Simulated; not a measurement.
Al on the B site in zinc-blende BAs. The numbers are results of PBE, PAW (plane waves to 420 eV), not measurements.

Input:

Input:
```yaml
crystal:
  lattice:
    - [9.618975, 0.0, 0.0]
    - [0.0, 0.0, -9.618975]
    - [0.0, 9.618975, 0.0]
  atoms:
    - { symbol: Al, position: [-0.0035676551, 0.0022143034, -0.0046127253] }
    - { symbol: B, position: [0.0010532742, 0.2483307719, 0.2559171639] }
    - { symbol: B, position: [0.2548086783, -0.0014362251, 0.2537043769] }
    - { symbol: B, position: [0.25168547, 0.2535591051, -0.0048374063] }
    - { symbol: As, position: [0.1271853634, 0.1214649999, 0.379651505] }
    - { symbol: As, position: [0.123337851, 0.3691651653, 0.1235506889] }
    - { symbol: As, position: [0.3732830837, 0.1208620802, 0.1293403174] }
    - { symbol: As, position: [0.3759178193, 0.3751128915, 0.3748575032] }
    - { symbol: B, position: [-0.0007935674, -0.000325746, 0.4996263927] }
    - { symbol: B, position: [-0.0023405126, 0.2458044644, 0.7460215557] }
    - { symbol: B, position: [0.2468161119, -0.0021260796, 0.7450754513] }
    - { symbol: B, position: [0.2499566732, 0.2490918375, 0.5002209201] }
    - { symbol: As, position: [0.1278409409, 0.1257434026, 0.8694968241] }
    - { symbol: As, position: [0.1257666776, 0.3744661018, 0.6249490076] }
    - { symbol: As, position: [0.3743111459, 0.1251638243, 0.6243883762] }
    - { symbol: As, position: [0.3757173438, 0.3755993338, 0.8749592688] }
    - { symbol: B, position: [0.0005723574, 0.4993341144, 0.0003231803] }
    - { symbol: B, position: [0.0045375957, 0.75402642, 0.2485485506] }
    - { symbol: B, position: [0.2494235793, 0.4994319106, 0.2495304728] }
    - { symbol: B, position: [0.2440506127, 0.7503023811, 0.0018498363] }
    - { symbol: As, position: [0.1253799805, 0.6248437898, 0.3741593721] }
    - { symbol: As, position: [0.1311839687, 0.8747290279, 0.124229518] }
    - { symbol: As, position: [0.3747293559, 0.6258359215, 0.1246783959] }
    - { symbol: As, position: [0.3742325971, 0.8753827187, 0.3746257525] }
    - { symbol: B, position: [0.0007856994, 0.499502817, 0.4998954648] }
    - { symbol: B, position: [0.0037552271, 0.7496531406, 0.7549685506] }
    - { symbol: B, position: [0.2504155961, 0.4991617763, 0.7499898552] }
    - { symbol: B, position: [0.2492727883, 0.7505488742, 0.5002129373] }
    - { symbol: As, position: [0.1292931111, 0.6294717949, 0.8756933869] }
    - { symbol: As, position: [0.1284430003, 0.8800277089, 0.6263328279] }
    - { symbol: As, position: [0.3746783095, 0.6250926039, 0.6258737173] }
    - { symbol: As, position: [0.3792610647, 0.8723266307, 0.8786884905] }
    - { symbol: B, position: [0.5000260171, -0.0009279502, -0.0001169343] }
    - { symbol: B, position: [0.5007237753, 0.2500009129, 0.2494070492] }
    - { symbol: B, position: [0.7540595557, 0.0015753874, 0.2455338272] }
    - { symbol: B, position: [0.7480647019, 0.2452072208, 0.0034917655] }
    - { symbol: As, position: [0.6243139137, 0.1244915863, 0.3753824175] }
    - { symbol: As, position: [0.6255527844, 0.3756793986, 0.1253290731] }
    - { symbol: As, position: [0.8759752095, 0.1196517358, 0.1280583614] }
    - { symbol: As, position: [0.8749631667, 0.3740833715, 0.3751840589] }
    - { symbol: B, position: [0.49962298, 0.0005219693, 0.4993211436] }
    - { symbol: B, position: [0.4991163999, 0.2501536594, 0.7497333885] }
    - { symbol: B, position: [0.7517696574, 0.0049899112, 0.7467018738] }
    - { symbol: B, position: [0.7495490117, 0.2493451762, 0.4995067886] }
    - { symbol: As, position: [0.6224331451, 0.1218974544, 0.8702361775] }
    - { symbol: As, position: [0.624274878, 0.37559127, 0.6249936752] }
    - { symbol: As, position: [0.8734785587, 0.1297387885, 0.621239995] }
    - { symbol: As, position: [0.8807555985, 0.3767449201, 0.876654351] }
    - { symbol: B, position: [0.500608924, 0.500108895, -0.0007019939] }
    - { symbol: B, position: [0.4995700575, 0.7491690525, 0.2499891455] }
    - { symbol: B, position: [0.7490995285, 0.5002244415, 0.2501192441] }
    - { symbol: B, position: [0.7556556736, 0.7525166159, 0.0007671627] }
    - { symbol: As, position: [0.6249413373, 0.6246882064, 0.375880219] }
    - { symbol: As, position: [0.6228030591, 0.8769818382, 0.1304912936] }
    - { symbol: As, position: [0.8740935225, 0.6279893833, 0.1303991132] }
    - { symbol: As, position: [0.8773848021, 0.8695824146, 0.3730325078] }
    - { symbol: B, position: [0.4993360329, 0.5006186353, 0.500227772] }
    - { symbol: B, position: [0.4998395198, 0.7503264752, 0.7491379663] }
    - { symbol: B, position: [0.7504196589, 0.5004505975, 0.7507044788] }
    - { symbol: B, position: [0.7506893791, 0.7500291299, 0.5006319415] }
    - { symbol: As, position: [0.6247964891, 0.6259104813, 0.8750710584] }
    - { symbol: As, position: [0.6244072145, 0.8754781331, 0.6255435404] }
    - { symbol: As, position: [0.8755436508, 0.6253989046, 0.6243513391] }
    - { symbol: As, position: [0.8776574744, 0.8696492197, 0.8732068135] }
  host:
    repeats: [2, 2, 2]
    atoms:
      - { symbol: B, position: [0.0, 0.0, 0.0] }
      - { symbol: B, position: [0.0, 0.5, 0.5] }
      - { symbol: B, position: [0.5, 0.0, 0.5] }
      - { symbol: B, position: [0.5, 0.5, 0.0] }
      - { symbol: As, position: [0.25, 0.25, 0.75] }
      - { symbol: As, position: [0.25, 0.75, 0.25] }
      - { symbol: As, position: [0.75, 0.25, 0.25] }
      - { symbol: As, position: [0.75, 0.75, 0.75] }
basis:
  ecutwfc: 420
  ecutrho_ratio: 4
  xc_grid: 2
kpoints:
  mp_grid: { grid: [2, 2, 2], shift: [0.5, 0.5, 0.5] }
hamiltonian:
  xc: pbe
  dispersion: none
  pseudopotentials: { kind: paw }
scf:
  n_extra_bands: 23
  occupations: { method: fermi_dirac, width: 0.01 }
relax:
  f_tol: 0.02
  max_steps: 90
checkpoint:
  write: qp0m0.run
  write_every: 1000
output:
  forces: true
```

Log, shortened and rounded:

```
Relaxation: its limit of steps is 90 (relax.max_steps)
WARN dft: RAYON_NUM_THREADS=4 ignored (pool sized by the plan → 4); use --threads N
Pseudopotentials: kind: paw
Pseudopotential: Al, paw, valence charge 3
Pseudopotential: B, paw, valence charge 3
Pseudopotential: As, paw, valence charge 15
Functional definition: PBE
Crystal: 64 atoms, lattice volume = 889.993 Å³
Basis set: ecut = 420 eV, 17365 PW (Γ), exchange–correlation on 144×144×144 points (8 copies of the dense FFT grid, shifted against one another)
Bands: 311, of which v1, the nominal top of the filled ones, is band 288 counted from 1 (287 counted from 0)
Symmetry: 1 space group operations
Space group: P1 (ITA 1), of the structure as read, at distance tolerance 9.6e-5 Å
k-points: 4 of 8 (time reversal used)
Initial density: superposition of atomic densities (neutral atoms: chi_scale 0, normalization atom), corrected by the library's trained network
Initial wavefunctions: pseudopotential atomic-orbital guess
Eigensolver: davidson
Functional: x = pbe(κ = 0.804, μ = 0.219515), c = pbe(β = 0.066725)
SCF iter   1: F=—  HF=-160764.936678 eV  |F-HF|=—  |Δ(HF+E_count)|=         —  Δρ=1.26e-3  dr2=2.96e-2  ethr=1.77e-3  ⟨swp⟩=6.0  Hψ=4942  notcnv=0  defer=1
all-band conjugate gradients solve this SCF's bands
preconditioner: auto → Resta (q_TF=auto, 2.537 Å⁻¹)
SCF iter   2: F=—  HF=-160764.927561 eV  |F-HF|=—  |Δ(HF+E_count)|=   9.12e-3  Δρ=6.84e-4  dr2=6.75e-3  ethr=5.13e-6  ⟨swp⟩=3.0  Hψ=1801  notcnv=0  defer=68
SCF iter   3: F=—  HF=-160764.928479 eV  |F-HF|=—  |Δ(HF+E_count)|=   9.18e-4  Δρ=1.78e-4  dr2=4.51e-4  ethr=1.17e-6  ⟨swp⟩=2.0  Hψ=1712  notcnv=0  defer=68
SCF iter   4: F=—  HF=-160764.928507 eV  |F-HF|=—  |Δ(HF+E_count)|=   2.82e-5  Δρ=6.95e-5  dr2=5.77e-5  ethr=7.84e-8  ⟨swp⟩=2.0  Hψ=2328  notcnv=0  defer=68
SCF iter   5: F=—  HF=-160764.928505 eV  |F-HF|=—  |Δ(HF+E_count)|=   1.94e-6  Δρ=3.33e-5  dr2=1.04e-5  ethr=1.00e-8  ⟨swp⟩=2.0  Hψ=2328  notcnv=0  defer=68
SCF iter   6: F=-160764.928514 eV  HF=-160764.928514 eV  |F-HF|=3.20e-7  |Δ(HF+E_count)|=   9.11e-6  Δρ=7.18e-6  dr2=4.98e-7  ethr=1.74e-9  ⟨swp⟩=3.0  Hψ=3532  notcnv=0
SCF 1 converged in 6 iterations: F = -160764.928514 eV  dr2 = 4.98e-7
relax step   1: F+E_penalty+E_count = -160764.92851437 eV  Δ(F+E_penalty+E_count) = +0.000e0 eV  max|allowed force component| = 4.414e0 eV/Å  Δτ_max = 0.0000 Å  (6 SCF iters, dr2 threshold 1.00e-5 eV, accepted)
relax step   2: F+E_penalty+E_count = -160767.58368998 eV  Δ(F+E_penalty+E_count) = -2.655e0 eV  max|allowed force component| = 8.778e-1 eV/Å  Δτ_max = 0.1996 Å  (5 SCF iters, dr2 threshold 1.00e-4 eV, accepted)
relax step   3: F+E_penalty+E_count = -160767.85676578 eV  Δ(F+E_penalty+E_count) = -2.731e-1 eV  max|allowed force component| = 1.340e-1 eV/Å  Δτ_max = 0.0608 Å  (5 SCF iters, dr2 threshold 4.82e-5 eV, accepted)
relax step   4: F+E_penalty+E_count = -160767.86173605 eV  Δ(F+E_penalty+E_count) = -4.970e-3 eV  max|allowed force component| = 1.717e-3 eV/Å  Δτ_max = 0.0125 Å  (5 SCF iters, dr2 threshold 1.12e-6 eV, accepted)
relax step   5: F+E_penalty+E_count = -160767.86173608 eV  Δ(F+E_penalty+E_count) = -3.492e-8 eV  max|allowed force component| = 1.719e-3 eV/Å  Δτ_max = 0.0000 Å  (2 SCF iters, accepted)
SCF converged after 2 iterations
Stability not checked: this state was not tested for a lower state beside it, because too few of the mixer's solves of this state at the end of the SCF gave a …
Free energy (F): -160767.861736 eV
Harris-Foulkes:  -160767.861736 eV  (|F-HF|=4.25e-8)
Internal energy: -160767.861736 eV  (E = F + TS)
E sigma→0 (E₀):  -160767.861736 eV
Fermi energy:    11.520246 eV
--- Per-component energies (eV) ---
  E_band       = -6823.312727
  E_kinetic    = 4833.753042
  E_local      = -54993.598898  (includes V_loc(G=0)·N_el)
  E_nonlocal   = -21051.015123
  E_hartree    = 30438.517430
  E_xc         = -3571.060407
  E_vxc        = -3752.761168  (∫ρ·V_xc dr)
  E_paw        = -61677.037289  (= ΣΔE_a)
  E_vpaw       = 7263.266938  (= ΣTr[D̂ρ^β])
  E_aug_tail   = 0.000187  (compensation charges beyond the density's cutoff)
  E_ewald      = -54747.420677
  E_smearing   = -0.000000  (= −TS)
  E_closure    = 0.000000  (closes the sum)
  Σ components = -160767.861736   (vs F -160767.861736, Δ=0.00e0)
  [band-id]    e_kinetic+e_local+e_nonlocal+2·e_hartree+e_vxc+e_vpaw+e_augmentation_tail = -6823.320163   (vs E_band -6823.312727, Δ=-7.44e-3)
--- Forces (eV/Å), atoms counted from 1 ---
  atom   1  Al    -0.00129058    -0.00151846    -0.00171927
  atom   2  B      0.00130839    -0.00106805     0.00115569
  atom   3  B     -0.00129573    -0.00098800    -0.00160616
  atom   4  B     -0.00072809     0.00129027     0.00094484
  atom   5  As     0.00038956    -0.00125709    -0.00042164
  atom   6  As     0.00040583    -0.00001435     0.00065027
  atom   7  As    -0.00058529     0.00001519    -0.00063053
  atom   8  As     0.00008579    -0.00010646     0.00030464
  atom   9  B     -0.00016158    -0.00005939     0.00049189
  atom  10  B     -0.00060392     0.00137732     0.00093824
  atom  11  B     -0.00017545     0.00110209     0.00068481
  atom  12  B      0.00058520    -0.00091088    -0.00076552
  atom  13  As    -0.00093188     0.00114526     0.00108786
  atom  14  As    -0.00118633     0.00129401     0.00131616
  atom  15  As    -0.00097359     0.00076039     0.00105018
  atom  16  As    -0.00075782     0.00057245     0.00096499
  atom  17  B      0.00031942     0.00037490    -0.00054803
  atom  18  B     -0.00105712    -0.00085596    -0.00050222
  atom  19  B      0.00016772     0.00045427     0.00071591
  atom  20  B     -0.00049306    -0.00152324    -0.00059706
  atom  21  As    -0.00037182    -0.00088933    -0.00135454
  atom  22  As    -0.00103787    -0.00017638    -0.00068429
  atom  23  As    -0.00138633     0.00008292    -0.00137419
  atom  24  As    -0.00081220    -0.00116829     0.00012218
  atom  25  B     -0.00015224    -0.00006425     0.00005917
  atom  26  B      0.00110795     0.00048553    -0.00094830
  atom  27  B      0.00061663    -0.00026930    -0.00083075
  atom  28  B      0.00031596     0.00055277     0.00036474
  atom  29  As     0.00072445    -0.00071967    -0.00046184
  atom  30  As     0.00028872    -0.00008433     0.00048418
  atom  31  As    -0.00013536     0.00053370     0.00004216
  atom  32  As    -0.00073202    -0.00103050     0.00024521
  atom  33  B     -0.00000780    -0.00015369    -0.00020693
  atom  34  B     -0.00072690     0.00029937    -0.00065883
  atom  35  B      0.00087076    -0.00037705     0.00095992
  atom  36  B      0.00115909    -0.00099880     0.00116321
  atom  37  As     0.00125190    -0.00103063     0.00035704
  atom  38  As     0.00102527    -0.00042829     0.00143541
  atom  39  As     0.00098469    -0.00038955     0.00044477
  atom  40  As     0.00020780    -0.00099257     0.00092095
  atom  41  B      0.00007351     0.00006230    -0.00006501
  atom  42  B      0.00027440    -0.00031995    -0.00057366
  atom  43  B      0.00145254     0.00136915    -0.00066994
  atom  44  B     -0.00054859     0.00050017    -0.00045955
  atom  45  As     0.00068693    -0.00022541    -0.00020201
  atom  46  As     0.00012747     0.00024941     0.00046536
  atom  47  As    -0.00011120     0.00080679     0.00016798
  atom  48  As    -0.00022794    -0.00025932     0.00108002
  atom  49  B      0.00026478    -0.00003897     0.00014021
  atom  50  B      0.00037301     0.00068195     0.00069798
  atom  51  B     -0.00042355     0.00046284    -0.00055577
  atom  52  B      0.00079931     0.00071962    -0.00070534
  atom  53  As    -0.00027808    -0.00030981    -0.00009762
  atom  54  As    -0.00027701    -0.00012737    -0.00009202
  atom  55  As     0.00005787     0.00040805     0.00015054
  atom  56  As    -0.00000175     0.00026111    -0.00016526
  atom  57  B     -0.00034622     0.00016249    -0.00019803
  atom  58  B     -0.00047875    -0.00069325     0.00054913
  atom  59  B     -0.00080834    -0.00044374     0.00065198
  atom  60  B     -0.00045780    -0.00050337     0.00050547
  atom  61  As     0.00096192     0.00059916    -0.00119727
  atom  62  As     0.00140507     0.00119847    -0.00075607
  atom  63  As     0.00065348     0.00118917    -0.00151616
  atom  64  As     0.00061419     0.00097962    -0.00075118
  max |Σ_I F_I| component: 4.95e-6 eV/Å
--- Band table ---
  band table: none
--- Relaxed structure (5 steps of the walk, 5 accepted, 0 SCFs on fresh bases) ---
  F+E_penalty+E_count = -160767.86173608 eV   max|allowed force component| = 1.719e-3 eV/Å
  atoms:
    - { symbol: Al, position: [0.000530, -0.000176, 3.80422e-05] }
    - { symbol: B, position: [-6.98311e-05, 0.254039, 0.254217] }
    - { symbol: B, position: [0.254709, -0.000730, 0.254225] }
    - { symbol: B, position: [0.254698, 0.254040, -0.000555] }
    - { symbol: As, position: [0.125421, 0.124759, 0.375244] }
    - { symbol: As, position: [0.125420, 0.375061, 0.124939] }
    - { symbol: As, position: [0.375723, 0.124760, 0.124939] }
    - { symbol: As, position: [0.375401, 0.374740, 0.374916] }
    - { symbol: B, position: [0.000505, -0.000151, 0.500025] }
    - { symbol: B, position: [0.001076, 0.254045, 0.745821] }
    - { symbol: B, position: [0.254695, 0.000421, 0.745831] }
    - { symbol: B, position: [0.250541, 0.249877, 0.499806] }
    - { symbol: As, position: [0.139217, 0.138567, 0.861302] }
    - { symbol: As, position: [0.125241, 0.377085, 0.622785] }
    - { symbol: As, position: [0.377742, 0.124578, 0.622792] }
    - { symbol: As, position: [0.377740, 0.377083, 0.875291] }
    - { symbol: B, position: [0.000502, 0.499842, 2.15987e-05] }
    - { symbol: B, position: [0.001085, 0.745653, 0.254217] }
    - { symbol: B, position: [0.250545, 0.499628, 0.250053] }
    - { symbol: B, position: [0.254704, 0.745647, 0.000603] }
    - { symbol: As, position: [0.125238, 0.622610, 0.377256] }
    - { symbol: As, position: [0.139244, 0.861118, 0.138752] }
    - { symbol: As, position: [0.377752, 0.622607, 0.124748] }
    - { symbol: As, position: [0.377746, 0.875120, 0.377263] }
    - { symbol: B, position: [0.000512, 0.499846, 0.500020] }
    - { symbol: B, position: [-7.16008e-05, 0.745651, 0.745833] }
    - { symbol: B, position: [0.250538, 0.500069, 0.749989] }
    - { symbol: B, position: [0.250539, 0.749816, 0.500243] }
    - { symbol: As, position: [0.125417, 0.624631, 0.875114] }
    - { symbol: As, position: [0.125418, 0.874933, 0.624813] }
    - { symbol: As, position: [0.375401, 0.624956, 0.625127] }
    - { symbol: As, position: [0.375721, 0.874933, 0.875116] }
    - { symbol: B, position: [0.500509, -0.000155, 2.7501e-05] }
    - { symbol: B, position: [0.500289, 0.249879, 0.250055] }
    - { symbol: B, position: [0.746316, 0.000425, 0.254210] }
    - { symbol: B, position: [0.746312, 0.254044, 0.000594] }
    - { symbol: As, position: [0.623272, 0.124575, 0.377256] }
    - { symbol: As, position: [0.623274, 0.377085, 0.124751] }
    - { symbol: As, position: [0.861793, 0.138561, 0.138730] }
    - { symbol: As, position: [0.875781, 0.377084, 0.377254] }
    - { symbol: B, position: [0.500507, -0.000150, 0.500025] }
    - { symbol: B, position: [0.500728, 0.249882, 0.749989] }
    - { symbol: B, position: [0.746306, -0.000721, 0.745822] }
    - { symbol: B, position: [0.750473, 0.249884, 0.500237] }
    - { symbol: As, position: [0.625288, 0.124763, 0.875108] }
    - { symbol: As, position: [0.625614, 0.374745, 0.625126] }
    - { symbol: As, position: [0.875587, 0.124768, 0.624801] }
    - { symbol: As, position: [0.875590, 0.375066, 0.875104] }
    - { symbol: B, position: [0.500509, 0.499845, 1.77346e-05] }
    - { symbol: B, position: [0.500733, 0.749817, 0.250055] }
    - { symbol: B, position: [0.750478, 0.500071, 0.250052] }
    - { symbol: B, position: [0.746315, 0.745657, -0.000556] }
    - { symbol: As, position: [0.625619, 0.624955, 0.374916] }
    - { symbol: As, position: [0.625300, 0.874931, 0.124938] }
    - { symbol: As, position: [0.875593, 0.624639, 0.124933] }
    - { symbol: As, position: [0.875593, 0.874933, 0.375231] }
    - { symbol: B, position: [0.500510, 0.499848, 0.500019] }
    - { symbol: B, position: [0.500284, 0.749816, 0.749993] }
    - { symbol: B, position: [0.750477, 0.499631, 0.749986] }
    - { symbol: B, position: [0.750477, 0.749816, 0.499801] }
    - { symbol: As, position: [0.623273, 0.622613, 0.875290] }
    - { symbol: As, position: [0.623269, 0.875117, 0.622786] }
    - { symbol: As, position: [0.875780, 0.622610, 0.622783] }
    - { symbol: As, position: [0.861789, 0.861137, 0.861301] }
```
